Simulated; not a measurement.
**OH on the 1x1 (110) surface of zinc-blende GaAs (cut with top plane As + Ga), one in a 2x1 cell, started at the site 'top Ga'**

Calculation: r2SCAN, at the PBE geometry and the start's symmetry (plane waves to 500 eV, PAW).

Model: 22-atom slab, 8.6 Å thick at the start under the adsorbate (thin: gaps and levels are the slab's own), 3x4x1 mesh, Fermi-Dirac 0.01 eV, dipole correction, single point; no symmetry held, on the structure that PBE left; spin-polarised, ending with about 1.0 μB a cell; orders that need a larger cell were not tried, no spin-orbit, no U, no dispersion correction. The program's check for a lower electronic state was not made.

```yaml
adsorption energy against H2O(g) − ½ H2(g) at the same level: 0.36 eV
change_of_the_step_from_the_bottom_to_the_top_vacuum_level_against_the_clean_slab: -0.044 eV
height of the binding atom over the mean of the host atoms within 0.3 Å of the top one: 1.206 Å
magnetic_moment_of_the_cell: 1.00 μB
nearest_host_atoms_of_the_binding_atom: Ga at 1.84 Å, As at 3.39 Å, As at 3.57 Å
note: the adsorbate left its starting site by 1.6 Å
```

A negative adsorption energy means that the adsorbate is more stable on the surface than in its reference.
